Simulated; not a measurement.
## tetragonal HfO2 (1 1 0) on alpha cristobalite (0 0 1), 1 Ba on Hf sites and one O taken out at each interface, 2 anions of the cut taken off so that formal charges cancel (film strained to the substrate, faces as cut)

A periodic stack without vacuum, tetragonal HfO2 (1 1 0) on alpha cristobalite (0 0 1), 1 Ba on Hf sites and one O taken out at each interface, 2 anions of the cut taken off so that formal charges cancel (film strained to the substrate, faces as cut): substrate slab Si8O14, film Ba2Hf6O16, surface cells [[0, 1], [-1, 0]] and [[0, -1], [1, 0]], film strained by -3.4 and -0.3 %, faces Si/Si and O/O as cut (like faces can put a slab off its formula).

The start was prepared with a machine-learned potential, and the result is one local minimum, with the in-plane cell held and forces under 0.04 eV/Å; the film can end far from its bulk form.

Level of theory: PBE (plane waves to 420 eV, PAW). Scalar-relativistic, without spin–orbit coupling; the runs are not spin-polarised; PBE gaps are too small against experiment. Its k-point mesh 5×5×1, Fermi–Dirac width 0.05 eV.

The interface area comes out as 25.8 Å² and the period is 25.56 Å. The gaps between the outermost planes at the two interfaces is 0.98 and 0.80 Å and the Ba–Si contacts across the interfaces within 1.22 times the sum of covalent radii is 4, mean 3.54 Å. The O–Si contacts across the interfaces within 1.22 times the sum of covalent radii is 4, mean 1.64 Å and the Hf–Si contacts across the interfaces within 1.22 times the sum of covalent radii is 2, mean 3.09 Å. The Ba–O contacts across the interfaces within 1.22 times the sum of covalent radii is 1, mean 3.18 Å.

```
CELL_PARAMETERS angstrom
      5.08037     0.00112    -0.19229
      0.00000     5.08305     0.06096
      1.55897    -2.22738    25.48978
ATOMIC_POSITIONS crystal
  Si 0.13842 0.31111 0.16199
  Si 0.58360 0.72679 0.02350
  Si 0.64392 0.27615 0.09178
  Si 0.13287 0.83683 0.23317
  O  0.04430 0.57309 0.19851
  O  0.39442 0.39435 0.12781
  O  0.75780 0.52840 0.05971
  O  0.89375 0.20187 0.12704
  O  0.22300 0.07686 0.19863
  O  0.53326 0.99003 0.06574
  Si 0.09295 0.42684 0.44767
  Si 0.62398 0.86446 0.30464
  Si 0.60323 0.39323 0.37618
  Si 0.07775 0.96032 0.52101
  O  0.00893 0.69472 0.48342
  O  0.34111 0.49267 0.41010
  O  0.70268 0.63190 0.34223
  O  0.83667 0.32221 0.41579
  O  0.88329 0.93683 0.27081
  O  0.18657 0.19814 0.48534
  O  0.38055 0.76193 0.26887
  O  0.52987 0.12847 0.34047
  Ba 0.49329 0.43053 0.58526
  Hf 0.01911 0.96986 0.63284
  O  0.83602 0.06525 0.55924
  O  0.29199 0.89817 0.56514
  Hf 0.96371 0.50234 0.71065
  Hf 0.45520 0.07899 0.73029
  O  0.22948 0.79657 0.69190
  O  0.25100 0.26369 0.66658
  O  0.85896 0.61949 0.63571
  O  0.74350 0.17421 0.67609
  Hf 0.55525 0.64477 0.81901
  Hf 0.02746 0.22373 0.83063
  O  0.71301 0.78293 0.74825
  O  0.74971 0.31786 0.77566
  O  0.27013 0.91987 0.80469
  O  0.24200 0.39849 0.76741
  Ba 0.10841 0.76076 0.93832
  Hf 0.62842 0.24892 0.92867
  O  0.33394 0.41527 0.86941
  O  0.72779 0.98673 0.86182
  O  0.80791 0.50857 0.87337
  O  0.98314 0.26520 0.94796
  O  0.63274 0.89750 0.97107
  O  0.42155 0.48480 0.99209
```
